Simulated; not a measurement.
Surface energy of the (11-22) surface of MgB2 in its 1x1 cell (cut with top plane 2 B + Mg, bottom plane 2 B + Mg), outermost plane spacing 1.16 Å in the ideal cut, worked from total energies, which count from the potentials' own zero.

Level of theory: PBE (plane waves to 420 eV, PAW).

Model: 30-atom slab, B20Mg10, 10.4 Å thick at the start (thin: gaps and levels are the slab's own), 8x7x1 mesh, Fermi-Dirac 0.1 eV, dipole correction, all atoms relaxed; start symmetry kept, larger cells not searched; no spin, no spin-orbit, no U.

| quantity | value |
|---|---|
| slab, B20Mg10 | -22354.4243 eV |
| bulk cell, B2Mg, on the slab's in-plane mesh | -2236.0228 eV |
| area of one face | 24.914 Å² |

Task: What surface energy follows, as the mean over the slab's two faces?

Result: the slab holds N = 10 bulk cells, so E(slab) − N·E(bulk) = 5.803 eV. Divided by 2A = 49.83 Å² this is 116.5 meV/Å², and with 1 eV/Å² = 16.02 J/m², γ = 1.87 J/m².
